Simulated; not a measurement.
Input and output of a relaxation of cell and atoms for SnO (Pmn2_1, 4 atoms in the cell).

Method: PBEsol, default PAW files made with PBE (plane waves).

The change in words: atoms on their sites; basis.ecutwfc: 30.9 Ry → 21.7 Ry; relax: default → cell and atoms. Reference geometry:
```yaml
crystal:
  lattice:
    - [3.37177, 0.00000, 0.00000]
    - [0.00000, 5.70247, 0.00000]
    - [0.00000, 0.00000, 4.24308]
  atoms:
    - { symbol: Sn, position: [0.00000, 0.23191, 0.52492] }
    - { symbol: Sn, position: [0.50000, 0.76809, 0.01314] }
    - { symbol: O, position: [0.00000, 0.89125, 0.73686] }
    - { symbol: O, position: [0.50000, 0.10875, 0.23686] }
```

Reference input (self-consistent single point, DFT, PBEsol, plane waves, default PAW files made with PBE): basis.ecutwfc = 30.9 Ry; kpoints.mp_grid.grid = 6 4 5; hamiltonian.xc = pbesol; hamiltonian.pseudopotentials = {kind: paw} (the program's default PAW files); scf.occupations.method = fixed. This run's input differs from it in these lines:

Input:
```diff
@@ -6,3 +6,3 @@
   atoms:
-    - { symbol: Sn, position_ang: [0.000000, 1.322460, 2.227295] }
+    - { symbol: Sn, position_ang: [0.000000, 1.322460, 2.177294] }
     - { symbol: Sn, position_ang: [1.685887, 4.380010, 0.055754] }
@@ -11,3 +11,3 @@
 basis:
-  ecutwfc: 30.9 Ry
+  ecutwfc: 21.7 Ry
 kpoints:
@@ -19,2 +19,4 @@
   occupations: { method: fixed }
+relax:
+  cell: {}
 output:
```

Output, abridged:

```
   [... SCF lines of the steps left out ...]
relax step   1: F+E_penalty+E_count = -13019.82614047 eV  Δ(F+E_penalty+E_count) = +0.000e0 eV  max|allowed force component| = 6.481e-1 eV/Å  Δτ_max = 0.0000 Å  P = -4.309 GPa  Ω = 81.584 Å³  (7 SCF iters, dr2 threshold 1.00e-7 eV, accepted)
relax step   2: F+E_penalty+E_count = -13020.27961007 eV  Δ(F+E_penalty+E_count) = -4.535e-1 eV  max|allowed force component| = 1.749e-1 eV/Å  Δτ_max = 0.0160 Å  P = +4.632 GPa  Ω = 76.371 Å³  energy of the carried Pulay correction = +4.629e-1 eV  [...]
   [... lines left out ...]
relax step 103: F+E_penalty+E_count = -13019.90562832 eV  Δ(F+E_penalty+E_count) = -2.470e-3 eV  max|allowed force component| = 1.568e-4 eV/Å  Δτ_max = 0.0008 Å  P = -0.001 GPa  Ω = 73.544 Å³  energy of the carried Pulay correction = +2.460e-3 eV  [...]
relax step 104: F+E_penalty+E_count = -13019.90242085 eV  Δ(F+E_penalty+E_count) = +3.207e-3 eV  max|allowed force component| = 9.188e-4 eV/Å  Δτ_max = 0.0000 Å  P = -0.007 GPa  Ω = 73.544 Å³  stress off target by 4.89e-2 GPa  SCF on the basis [...]
basis re-selected at this cell: Δ(F+E_penalty+E_count) = +3.207e-3 eV, ΔP = -0.006 GPa vs the last step
the relaxation is at rest under the 4 symmetry operations that the run kept from its start: a minimum is not shown …
Free energy (F): -13019.902421 eV
Internal energy: -13019.902421 eV  (E = F + TS)
E sigma→0 (E₀):  -13019.902421 eV
Fermi energy:    8.337744 eV
--- Forces (eV/Å), atoms counted from 1 ---
  atom   1  Sn    -0.00000000    -0.00091878     0.00078823
  atom   2  Sn     0.00000000     0.00091878     0.00078823
   [... lines left out ...]
  cell:  # Å, volume = 73.5437 Å³
   [... lines left out ...]
    - [2.3050628322124308e-17, -4.4109934738689674e-32, 3.903612160956552]
  atoms:
    - { symbol: Sn, position: [4.05871404536959e-17, 0.23424545915424208, 0.5249781765361992] }
    - { symbol: Sn, position: [0.5, 0.7657545408457583, 0.024978176536199125] }
    - { symbol: O, position: [4.297888317556376e-17, 0.8857265116284103, 0.725021823463801] }
    - { symbol: O, position: [0.5, 0.11427348837158931, 0.2250218234638011] }
```

The run converged. 

Summary of the result:
| Quantity | Value |
|---|---|
| Free energy E − TS (on the zero of these files) | -13019.9024 eV |
| Top of the valence band (on the code's own zero) | 8.34 eV |
| Gap on the k-point mesh | 1.46 eV |
| Pressure | -0.01 GPa |
| Largest force (vector length) | 0.001 eV/Å |
| Final cell | a = 3.312 Å, b = 5.689 Å, c = 3.904 Å, α = 90.00°, β = 90.00°, γ = 90.00° |
| Final volume per atom | 18.39 Å³ |
| Relaxation steps | 104 |

The starting cell comes from a database of computed structures (which also holds hypothetical and non-ambient phases and stackings), without a prior relaxation at this level. Its lattice was rescaled by up to half a per cent. The relaxation keeps the symmetry of its start, so its end need not be a minimum. The program's pressure includes its estimate of the finite-basis (Pulay) stress. Without the estimate this run gives -15.14 GPa. The cutoff lies below the one recommended for these files.

Cost on one core of a shared machine: roughly 6 min.
